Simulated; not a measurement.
Structures of equal composition on the (111)A surface of 3C silicon carbide (Si plane on top): (√3x√3)R30° Sn adatom at H3; (√3x√3)R30° Sn adatom at T4. The slabs share one bottom face, and each structure is named by its start. These are constructed structures in small cells; real faces may alloy, dewet or reconstruct in larger ones, and not all known structures of the face are among them. Slabs of about 10 Å with all that they carry, Fermi-Dirac smearing of 0.025 eV. Bottom of the slabs: H caps. Relaxed from the named starts with such symmetry as they have, on meshes of like density; energies extrapolated to zero smearing; no spin-orbit coupling, no U. Spin-polarised runs, if any, are marked in brackets, and their order is one that fits the cell; the others ran without spin. Where a second, spin-polarised start was run, the lower counts.

Host crystal: 3C silicon carbide, with a band gap (PBE, scalar-relativistic without spin-orbit coupling).

These are PBE (plane waves to 420 eV, PAW) values and carry that method's errors.

Problem. Order them by energy per 1x1 cell (lowest first) at the level PBE.

Solution. (√3x√3)R30° Sn adatom at T4 (0.000 eV [spin, 1.0 μB a cell], a narrow gap of 0.20 eV by band count), (√3x√3)R30° Sn adatom at H3 (0.142 eV [spin start, no net moment], no gap over 0.04 eV on the mesh)
